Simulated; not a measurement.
Consider this model of liquid or glassy (it is in mid-quench) Si$_{24}$O$_{49}$H$_{2}$. The frame is taken from the quench, at a set temperature of 1440 K (mean kinetic temperature of the ramp that ends there 1373 K), run with the CHGNet potential and a short-range wall. O atoms were pushed apart under 1.9 Å during the dynamics, to hinder bonds among them. The volume is set by the preparation, not predicted. It is a model cell: composition and starting density were chosen by hand, and all elements were melted together. The stretch lasted under a few ps.

```
H2O49Si24
1.0
   10.29022     0.00000     0.00000
    0.00000    10.29022     0.00000
    0.00000     0.00000    10.29022
Si O H
24 49 2
Direct
  0.13212   0.89489   0.62753
  0.38475   0.36110   0.24738
  0.18753   0.39643   0.11459
  0.41796   0.68371   0.90048
  0.70169   0.38844   0.39267
  0.21518   0.86397   0.33581
  0.47722   0.81162   0.43369
  0.44795   0.51768   0.49172
  0.40054   0.97737   0.97544
  0.98507   0.44424   0.47929
  0.01744   0.20393   0.63430
  0.56864   0.44581   0.94899
  0.96983   0.00477   0.25318
  0.63235   0.26336   0.17607
  0.05409   0.63054   0.23566
  0.42831   0.87804   0.71569
  0.85110   0.59553   0.87879
  0.81581   0.14970   0.46878
  0.91970   0.67996   0.62856
  0.83659   0.80119   0.09886
  0.35695   0.44194   0.78521
  0.66898   0.00102   0.09455
  0.77640   0.86175   0.44567
  0.07424   0.37394   0.87538
  0.99832   0.52841   0.88281
  0.18380   0.85293   0.48126
  0.50667   0.28846   0.27693
  0.50578   0.05217   0.06704
  0.20611   0.32377   0.24697
  0.81070   0.62014   0.73401
  0.61274   0.32772   0.03718
  0.11182   0.05944   0.63201
  0.01109   0.26446   0.77431
  0.73924   0.00668   0.49665
  0.68519   0.23557   0.43339
  0.01895   0.80636   0.65731
  0.73462   0.02927   0.94299
  0.44913   0.89946   0.56306
  0.38043   0.46054   0.62195
  0.36113   0.46000   0.37796
  0.16180   0.74498   0.25523
  0.87310   0.16671   0.60061
  0.73039   0.36690   0.22737
  0.73210   0.48820   0.90289
  0.70432   0.10658   0.20874
  0.00800   0.54479   0.60309
  0.82786   0.42963   0.46419
  0.86228   0.74599   0.95872
  0.37310   0.85806   0.32258
  0.26237   0.87795   0.71436
  0.48371   0.74532   0.77337
  0.90401   0.67394   0.17615
  0.09358   0.30347   0.01572
  0.52031   0.59748   0.98137
  0.83232   0.73146   0.51089
  0.93611   0.12904   0.34623
  0.30659   0.58505   0.85143
  0.69217   0.85554   0.14507
  0.35897   0.42973   0.08954
  0.21147   0.37721   0.80094
  0.38979   0.80770   0.99782
  0.05440   0.31169   0.53076
  0.03722   0.52437   0.36390
  0.92667   0.96015   0.10806
  0.25171   0.00667   0.98927
  0.12693   0.00173   0.27542
  0.48209   0.37172   0.84070
  0.59846   0.48341   0.44141
  0.09525   0.52239   0.13546
  0.63941   0.81303   0.41756
  0.86509   0.90050   0.32619
  0.46443   0.98310   0.82280
  0.41916   0.66119   0.44793
  0.73665   0.12240   0.92383
  0.20363   0.92076   0.00324
```

All values below come from PBE, scalar-relativistic without spin-orbit coupling (plane waves to 420 eV, PAW). Sampling: the zone centre alone; Fermi-Dirac width 0.1 eV; no spin polarisation.

Problem. What static pressure (without the ions' kinetic part) does the frame have on this sampling and cutoff?

Solution. 2.76 GPa

Problem. Which atoms bear the largest forces, and how large is the r.m.s. force component?

Solution. Si2 (10.75 eV/Å along [-0.87, 0.49, 0.07]), Si18 (8.35 eV/Å along [-0.39, -0.50, -0.77]), O70 (7.59 eV/Å along [-0.92, -0.29, -0.26]), Si1 (6.88 eV/Å along [0.69, 0.70, -0.16]), O36 (5.71 eV/Å along [-0.75, -0.59, 0.31]), Si21 (5.45 eV/Å along [-0.76, 0.38, -0.53]), O27 (5.23 eV/Å along [0.67, -0.73, -0.16]), Si12 (5.17 eV/Å along [0.81, 0.58, -0.11]). The r.m.s. component is 2.07 eV/Å.
